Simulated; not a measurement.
The parent structure is MgSe in the rock salt structure (space group Fm-3m, No. 225; a = 5.5084 Å).

(Cell as relaxed with PBE.)

Levels (PAW): PBE (420 eV, no spin-orbit coupling); r2SCAN (500 eV, spin-orbit coupling left out).

Each level relaxes its own structure.

```json
[
 {"base": "volume per atom", "PBE": "20.89 Å³", "r2SCAN": "20.48 Å³"},
 {"base": "lattice parameter a", "PBE": "5.508 Å", "r2SCAN": "5.472 Å"},
 {"base": "band gap", "PBE": "1.77 eV", "r2SCAN": "2.48 eV"}
]
```

Modification: every Mg is replaced by Ca, then cell and atoms are relaxed.

```json
[
 {"quantity": "band gap", "PBE": "2.08 eV", "r2SCAN": "2.52 eV"},
 {"quantity": "shift of the gap caused by the change", "PBE": "+0.31 eV", "r2SCAN": "+0.04 eV"},
 {"quantity": "hole mass (degenerate bands, along [100])", "PBE": "0.18, 0.99, 0.99 mₑ (at Γ)", "r2SCAN": "0.20, 1.00, 1.00 mₑ (at Γ)"},
 {"quantity": "volume per atom", "PBE": "26.44 Å³", "r2SCAN": "26.12 Å³"}
]
```

PBE's band gap lies 0.434 eV below r2SCAN's; PBE's shift of the gap caused by the change lies 0.27 eV above r2SCAN's; PBE's volume per atom lies 0.311 Å³ above r2SCAN's (1.2 %). Neither level is exact; r2SCAN is the comparison here, not a measurement.

Effective masses come from finite differences of ±0.01 Å⁻¹. Stability against distortions was not tested.
